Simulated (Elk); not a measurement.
# How far to go with shifted k-point meshes: Cs (Im-3m, 1 atom in the cell)

```yaml
crystal:
  lattice:
    - [-3.03475, 3.03475, 3.03475]
    - [3.03475, -3.03475, 3.03475]
    - [3.03475, 3.03475, -3.03475]
  atoms:
    - { symbol: Cs, position: [0.00000, 0.00000, 0.00000] }
```

Method: PBEsol, all-electron FP-LAPW, Elk's shipped species files, APW+lo basis with extra local orbitals (Elk).

Base settings: xctype = 22; rgkmax = 7.5; swidth = 0.00367493 Ha; ngridk = 7 7 7; gmaxvr = 14 1/bohr; nxlo = 2; lorbcnd = true; lmaxi = 2; maxscl = 100.

In this ladder: vkloff = 0.5 0.5 0.5.

Only quantities that move along the ladder and can be compared are tabulated.

The starting cell has typed, rounded lattice constants, without a prior relaxation at this level. Its lattice was rescaled by up to half a per cent. Values depend on the basis (sphere radii, cutoffs, local orbitals), which need not be converged.

Steps (ngridk): 2 2 2; 3 3 3; 4 4 4; 5 5 5; 6 6 6; 7 7 7; 8 8 8; 9 9 9; 10 10 10; 11 11 11; 12 12 12; 14 14 14; 15 15 15; 17 17 17; 18 18 18; 20 20 20; 23 23 23; 25 25 25.

Question: What is the coarsest ngridk that holds the free energy within 0.5 meV/atom of the last step, with all finer ones?

Answer: 10 10 10; the step before is off by 0.96 meV/atom.

| ngridk | free energy less the last step's (meV/atom) |
|---|---|
| 2 2 2 | 59.63 |
| 3 3 3 | 38.06 |
| 4 4 4 | -8.40 |
| 5 5 5 | 10.51 |
| 6 6 6 | -5.88 |
| 7 7 7 | 3.10 |
| 8 8 8 | -1.98 |
| 9 9 9 | 0.96 |
| 10 10 10 | -0.43 |
| 11 11 11 | 0.11 |
| 12 12 12 | -0.03 |
| 14 14 14 | 0.00 |
| 15 15 15 | 0.10 |
| 17 17 17 | -0.08 |
| 18 18 18 | -0.06 |
| 20 20 20 | -0.01 |
| 23 23 23 | -0.03 |
| 25 25 25 | 0.00 |
